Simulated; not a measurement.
## What uniaxial strain ε_xx = +1.00 % does to ZrS2

The parent structure is ZrS2 in the CdI2 type structure (space group P-3m1, No. 164; a = 3.6348 Å, c = 5.7196 Å; layered, stacked along the Cartesian z axis). Axes: x lies along a and z along c of the hexagonal cell.

Now apply this change: uniaxial strain ε_xx = +1.00 %, all other strain components held at zero; the atoms relax in the strained cell.

Method: PBE-D3(BJ) (plane waves to 420 eV, PAW, spin-orbit coupling left out). Settings: 10×10×6 k-points, 0.05 eV Fermi–Dirac smearing.

```json
[
 {"quantity": "volume per atom", "base": "21.81 Å³", "changed": "22.03 Å³", "shift": "+0.22 Å³"},
 {"quantity": "space group", "base": "P-3m1 (No. 164)", "changed": "C2/m (No. 12)", "shift": "–"},
 {"quantity": "energy relative to the base (free energy F)", "base": "0 meV/atom", "changed": "+0.9 meV/atom", "shift": "+0.9 meV/atom"},
 {"quantity": "pressure (mean of the normal stresses, compression positive)", "base": "0.00 GPa", "changed": "-0.54 GPa", "shift": "-0.54 GPa"},
 {"quantity": "band gap", "base": "0.66 eV", "changed": "0.69 eV", "shift": "+0.03 eV"},
 {"quantity": "gap character", "base": "–", "changed": "indirect, Γ → L₂", "shift": "–"},
 {"quantity": "valence-band top at Γ (three highest levels, from the VBM)", "base": "0.00, -0.24, -0.24 eV", "changed": "0.00, -0.24, -0.30 eV", "shift": "–"},
 {"quantity": "stress (xx, yy, zz, yz, xz, xy; compression positive)", "base": "–", "changed": "(-1.33, -0.24, -0.07, 0.06, 0.00, 0.00) GPa", "shift": "–"}
]
```

Final structure:

```
ZrS2
1.0
    3.67117     0.00000     0.00000
   -1.83559     3.14785     0.00000
    0.00000     0.00000     5.71960
Zr S
1 2
Cartesian
  0.00000   0.00000   0.00000
  0.00000   2.10278   1.45203
  1.83559   1.04507   4.26757
```

Stability against distortions was not tested. k-point labels follow each cell's own Brillouin zone.

The program is a quantum-chemistry and plane-wave code.
